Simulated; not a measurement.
A zone-centre phonon calculation of VW₃ (Fm-3m, 4 atoms in the cell) with the program.

Level of theory: LDA (PW92), default PAW files made with PBE (plane waves).

```xyz
4
Lattice="0.0000 3.1095 3.1095 3.1095 0.0000 3.1095 3.1095 3.1095 0.0000" Properties=species:S:1:pos:R:3 pbc="T T T"
V      0.0000     0.0000     0.0000
W      1.5547     1.5547     1.5547
W      4.6642     4.6642     4.6642
W      3.1095     3.1095     3.1095
```

Reference input (self-consistent single point, DFT, LDA (PW92), plane waves, default PAW files made with PBE): basis.ecutwfc = 420 eV; kpoints.mp_grid.grid = 9 9 9; hamiltonian.xc = lda; hamiltonian.pseudopotentials = {kind: paw} (the program's default PAW files); scf.occupations.method = gaussian; scf.occupations.width = 0.1 eV. This run's input differs from it in these lines:

Input:
```diff
@@ -13,3 +13,3 @@
 kpoints:
-  mp_grid: { grid: [9, 9, 9] }
+  mp_grid: { grid: [7, 7, 7] }
 hamiltonian:
@@ -19,6 +19,4 @@
   occupations: { method: gaussian, width: 0.1 eV }
-output:
-  forces: true
-  eigenvalues: true
-  stress: true
+phonons:
+  method: dfpt
```

Output, abridged:

```
SCF iter   1: F=—  HF=-33250.325129 eV  |F-HF|=—  |Δ(HF+E_count)|=         —  Δρ=6.69e-3  dr2=2.91e-2  ethr=1.77e-3  ⟨swp⟩=4.4  Hψ=5082  notcnv=0
all-band conjugate gradients solve this SCF's bands
preconditioner: auto → Kerker (q_TF=auto, 2.688 Å⁻¹)
SCF iter   2: F=—  HF=-33250.321792 eV  |F-HF|=—  |Δ(HF+E_count)|=   3.34e-3  Δρ=3.69e-3  dr2=7.02e-3  ethr=5.29e-5  ⟨swp⟩=1.1  Hψ=1653  notcnv=0
   [... lines left out ...]
SCF iter   6: F=—  HF=-33250.320811 eV  |F-HF|=—  |Δ(HF+E_count)|=   1.12e-8  Δρ=2.76e-6  dr2=2.88e-9  ethr=1.38e-10  ⟨swp⟩=2.0  Hψ=1971  notcnv=0
SCF iter   7: F=—  HF=-33250.320811 eV  |F-HF|=—  |Δ(HF+E_count)|=  3.42e-10  Δρ=6.53e-7  dr2=1.91e-10  ethr=5.24e-12  ⟨swp⟩=2.0  Hψ=1364  notcnv=0
SCF iter   8: F=—  HF=-33250.320811 eV  |F-HF|=—  |Δ(HF+E_count)|=  1.46e-11  Δρ=1.94e-7  dr2=3.46e-11  ethr=1.00e-12  ⟨swp⟩=2.0  Hψ=2209  notcnv=0
SCF iter   9: F=-33250.320811 eV  HF=-33250.320811 eV  |F-HF|=0.00e0  |Δ(HF+E_count)|=  7.28e-12  Δρ=3.45e-8  dr2=8.84e-13  ethr=1.00e-12  ⟨swp⟩=8.5  Hψ=5194  notcnv=0
SCF 1 converged in 9 iterations: F = -33250.320811 eV  dr2 = 8.84e-13
DFPT response loops at Γ: preconditioner auto → Kerker (q_TF=auto, 2.688 Å⁻¹) (partly filled bands, converged f_vac=0.000) …
Free energy (F): -33250.320811 eV
Internal energy: -33250.305246 eV  (E = F + TS)
E sigma→0 (E₀):  -33250.313028 eV
Entropy (-TS):   -0.015565 eV (-3.891 meV/atom)
Fermi energy:    20.986077 eV
--- Phonons (Γ-DFPT): 3 representative perturbations + reference, on 40 of 343 k-points (Σ response iterations 9) ---
  k mesh reduced under 8 symmetry operations, with k and −k counted as one. Each operation leaves every solved displacement unchanged or reverses it
  ASR residual: 1.961e-5 → 0.000e0 eV/Å²; symmetrization residual: 1.941e-6 eV/Å²
  ASR residual per site (eV/Å²): 5.10e-6 1.96e-5 1.96e-5 1.14e-7
  Γ frequencies (cm⁻¹): 0.00 0.00 0.00 165.28 165.28 165.28 192.74 192.74 192.74 273.70 273.70 273.70
  non-analytic LO–TO correction: not included (Born effective charges unavailable; polar crystals: no LO–TO splitting at Γ)
```

The run converged in 9 iterations. 

Summary of the result:
```
Quantity                                                                                                Result
--------------------------------------------------------  ----------------------------------------------------
Free energy E − TS (on the zero of these files)                                                 -33250.3208 eV
Fermi level (on the code's own zero)                                                                  20.99 eV
Zone-centre frequencies (cm⁻¹; negative means imaginary)  0, 0, 0, 165, 165, 165, 193, 193, 193, 274, 274, 274
```

The starting cell comes from a database of computed structures (which also holds hypothetical and non-ambient phases and stackings), without a prior relaxation at this level. Its lattice was rescaled by up to half a per cent. Spin polarisation is off.

Cost on one core of a shared machine: roughly 30 s.
